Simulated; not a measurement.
Take HgS in the rock salt structure (space group Fm-3m, No. 225; a = 5.454 Å; a model cell, its experimental status unchecked; relaxed with 0.1 eV smearing) as the base. Axes: x, y, z lie along the cube axes.

Computed with PBEsol (PAW; 420 eV plane waves; scalar-relativistic without spin-orbit coupling), earlier PAW set.

Base values:

```
Item                               Result
-----------------------------  ----------
Shortest interatomic distance  5.153 bohr
Band gap                             zero
```

One thing is altered: uniaxial stress, 2 GPa tension along x; all other stress components relax to zero.

Question: How does this affect the energy relative to the base?

Answer: The energy (electronic free energy at 0.1 eV smearing) rises by 7.8 meV/atom.

Question: Predict the new shortest interatomic distance.

Answer: The shortest interatomic distance shrinks by 0.100 bohr (5.153 bohr → 5.053 bohr).

Question: How does this affect the strain response?

Answer: The strain response (xx, yy, zz) comes out as (+5.77, −1.95, −1.95) %.

Question: What does the calculation give for the band gap after the change?

Answer: The band gap is still zero.

Stability under load was not tested beyond the relaxation. All final runs are without spin polarisation. This is not the structure that HgS has at room temperature and ambient pressure.
